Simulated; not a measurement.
## A computed series for PbSe: response to strain and stress

Start from PbSe in the rock salt structure (space group Fm-3m, No. 225).

```
CELL_PARAMETERS angstrom
      0.00000     3.10883     3.10883
      3.10883     0.00000     3.10883
      3.10883     3.10883     0.00000
ATOMIC_POSITIONS crystal
  Se 0.00000 0.00000 0.00000
  Pb 0.50000 0.50000 0.50000
```

Cartesian axes are those of the cell as printed.

Strains are applied to the cell and any free atomic positions relax; under biaxial strain the out-of-plane vector relaxes too; under stress the whole cell relaxes.

Calculations: plane-wave PAW DFT at the PBE level (unnamed code 420 eV), scalar-relativistic without spin-orbit coupling, earlier PAW set.

Candidates:
(a) uniaxial stress, 1 GPa compression along x
(b) isotropic strain +0.69 %
(c) biaxial strain −3.89 %, plane normal [111], relaxed out of plane
(d) biaxial strain −0.55 %, plane normal [111], relaxed out of plane

Before the change:

The band gap comes out as 0.44 eV.

### Question
Order them by band gap, lowest first.

### Answer
(c) biaxial strain −3.89 %, plane normal [111], relaxed out of plane (zero), (d) biaxial strain −0.55 %, plane normal [111], relaxed out of plane (0.36 eV), (a) uniaxial stress, 1 GPa compression along x (0.42 eV), (b) isotropic strain +0.69 % (0.50 eV)

The mesh was chosen for an insulator and is coarse for the gapless case. Spin-orbit coupling, missing from the scalar runs, can matter with Pb. Stability under load was not tested beyond the relaxation. All final runs are without spin polarisation. A zero or small gap of PbSe under biaxial strain −3.89 %, plane normal [111], relaxed out of plane can be the functional's error rather than a property of the material.
